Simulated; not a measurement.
Base system: ZnS in the zinc blende structure (space group F-43m, No. 216).

```
ZnS
1.0
    0.00000     2.72175     2.72175
    2.72175     0.00000     2.72175
    2.72175     2.72175     0.00000
S Zn
1 1
Direct
  0.75000   0.75000   0.75000
  0.00000   0.00000   0.00000
```

Cartesian axes are those of the cell as printed.

Method: PBE (PAW, no SOC), earlier PAW set.

Before the change:

```
Quantity                             Value
---------------------  -------------------
Band gap                           2.01 eV
Valence-band top at Γ  0.00, 0.00, 0.00 eV
```

The change: a free-standing slab of 6 layers (12 atoms, 2 a layer) is cut normal to [110], with 15 Å of vacuum and the in-plane cell held at bulk.

Task: How does this affect the band gap, excess energy per area of both faces, valence-band top at Γ, change of the spacing d23 from its bulk value of 1.925 Å and change of the spacing d12 from its bulk value of 1.925 Å?

Result: The band gap grows by 0.28 eV, from 2.01 eV to 2.29 eV; the excess energy per area of both faces (slab less bulk energy over the cell's area: twice a surface energy) is 0.83 J/m²; the valence-band top at Γ (three highest levels, from the VBM) goes from 0.00, 0.00, 0.00 eV to 0.00, -0.12, -0.18 eV; the change of the spacing d23 from its bulk value of 1.925 Å amounts to +2.3 %; the change of the spacing d12 from its bulk value of 1.925 Å is -9.9 %.

The excess energy carries the mismatch between the slab's and the bulk's meshes. Stability against distortions was not tested.
